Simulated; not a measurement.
Consider AlCr₂C (space group P6_3/mmc, No. 194; a = 2.8118 Å, c = 12.5992 Å; non-magnetic).

Calculations: PBEsol (PAW; 420 eV plane waves; without spin-orbit coupling).

One change was made to it. Results:

```tsv
quantity	base	after
density	5.50 g/cm³	4.11 g/cm³
c/a ratio	4.481	4.490
```

Name the change that was made.
A) Cr → Ti
B) C → P
C) Cr → Mo

A, Cr → Ti. For comparison, the density in the other runs: Cr → Mo gives 7.36 g/cm³; C → P gives 5.49 g/cm³.

Stability against distortions was not tested. As relaxed here, AlMo2C and AlCr2P are hypothetical phases, not in the database extracts checked. For Ti2AlC in this form, whether it has been made was not checked. Starting moments died away, wholly or in part, for the base and C → P; another magnetic solution may exist. All final runs are without spin polarisation. AlCr2P changed shape or symmetry markedly on relaxing and may have left the parent's structure type.
